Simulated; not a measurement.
# Carrier doping in hypothetical R3m CsPbBr3

Take CsPbBr3 (space group R3m, No. 160; a = 8.261 Å, c = 10.338 Å (hexagonal axes); a hypothetical phase, not in the database extracts checked) as the base.

Carriers are added at fixed cell with a uniform background; the Fermi–Dirac width is that of 300 K.

Computed with PBEsol (plane waves to 420 eV, PAW, no SOC).

Notes on the quantities. Fermi level from band edge: Fermi level relative to the doped band's edge (positive inside the band; to 0.05 eV).

```tsv
case	Fermi level from band edge	gap character	gap between the host's bands	largest internal atomic displacement
undoped	–	direct at T	1.52 eV	–
electrons 2.0×10^21 cm⁻³	+0.60 eV	direct at T	1.56 eV	0.100 Å
electrons 3.0×10^21 cm⁻³	+0.70 eV	direct at T	1.60 eV	0.136 Å
electrons 5.0×10^21 cm⁻³	+0.90 eV	direct at T	1.62 eV	0.176 Å
holes 2.0×10^21 cm⁻³	___	direct at T	___	___
holes 3.0×10^21 cm⁻³	+1.15 eV	direct at T	1.56 eV	0.211 Å
holes 5.0×10^21 cm⁻³	+1.10 eV	indirect, T → H₀–L (11 % along)	1.99 eV	0.331 Å
```

Question: Estimate the withheld entries. The response to holes need not be linear or monotonic, so interpolation gives only a rough guess.

Answer: 
- holes 2.0×10^21 cm⁻³, Fermi level from band edge: +1.05 eV
- holes 2.0×10^21 cm⁻³, gap between the host's bands: 1.49 eV
- holes 2.0×10^21 cm⁻³, largest internal atomic displacement: 0.210 Å

The gap lies slightly below the undoped one before it rises at higher hole densities, and the displacement is already almost that at 3.0×10^21 cm⁻³. Neither follows a straight line from the undoped crystal.

Carriers are added with a uniform compensating background; total energy and stress of such cells depend on the potential's zero and are not compared; many-body gap narrowing is missing at this level. Spin-orbit coupling, missing from the scalar runs, can matter with Pb. Stability against distortions was not tested.

The program is a code for electronic structure.
